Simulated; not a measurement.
```xyz
2
Lattice="4.1207 0.0000 0.0000 0.0000 4.1207 0.0000 2.0603 -2.0603 3.0486" Properties=species:S:1:pos:R:3 pbc="T T T"
P      2.0603     0.0000     1.5243
In     0.0000     0.0000     0.0000
```

No spin polarisation.

All numbers come from PBE (PAW, no spin-orbit coupling), earlier PAW set. Settings: 10×10×10 k-points, 0.05 eV Fermi–Dirac smearing.

**Question.** Predict the gap character, pressure and valence-band top at Γ.

**Answer.** The gap character is direct at Γ and the pressure (mean of the normal stresses, compression positive) is 1.34 GPa. The valence-band top at Γ (three highest levels, from the VBM) is 0.00, 0.00, -0.22 eV.

The cells carry an imposed strain or load. No phonon test of stability was made. The cell was made from InP in the zinc blende structure (space group F-43m, No. 216) by this change: biaxial strain −2.22 %, plane normal [001], relaxed out of plane.
